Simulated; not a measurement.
What uniaxial strain ε_zz = −0.75 % does to Cs2AgBiBr6

The reference is Cs2AgBiBr6 (space group Fm-3m, No. 225; a = 11.479 Å). Axes: x, y, z lie along the cube axes.

Perturbation: uniaxial strain ε_zz = −0.75 %, all other strain components held at zero; the atoms relax in the strained cell.

Computed with PBE, PAW, 420 eV (no spin-orbit coupling). Γ-centred 5×5×5 mesh, Fermi–Dirac width 0.05 eV.

| quantity | base | changed | shift |
|---|---|---|---|
| volume per atom | 37.81 Å³ | 37.53 Å³ | -0.28 Å³ |
| space group | Fm-3m (No. 225) | I4/mmm (No. 139) | – |
| shortest interatomic distance | 2.854 Å | 2.819 Å | -0.035 Å |
| energy relative to the base (free energy F) | 0 meV/atom | +0.2 meV/atom | +0.2 meV/atom |
| pressure (mean of the normal stresses, compression positive) | -0.01 GPa | 0.15 GPa | +0.16 GPa |
| band gap | 1.33 eV | 1.28 eV | -0.05 eV |
| gap character | – | indirect, M → N | – |
| smallest direct gap | 2.30 eV | 2.31 eV | +0.01 eV |
| electron mass | 0.35 mₑ along k, 0.26 mₑ across (at L) | 0.35 mₑ along k, 0.26 mₑ across (at L) | – |
| hole mass | 0.21 mₑ along k, 0.82 mₑ across (at X) | 0.20 mₑ along k, 0.75 mₑ across (at X) | – |
| largest internal atomic displacement | – | 0.014 Å | – |
| stress (xx, yy, zz, yz, xz, xy; compression positive) | – | (0.11, 0.11, 0.24, 0.00, 0.00, 0.00) GPa | – |

Spin-orbit coupling, missing from the scalar runs, can matter with Bi. Masses are band curvatures over ±0.01 Å⁻¹ around the edge. Along k means along the line from Γ to the band edge. Stability against distortions was not tested. k-point labels follow each cell's own Brillouin zone.
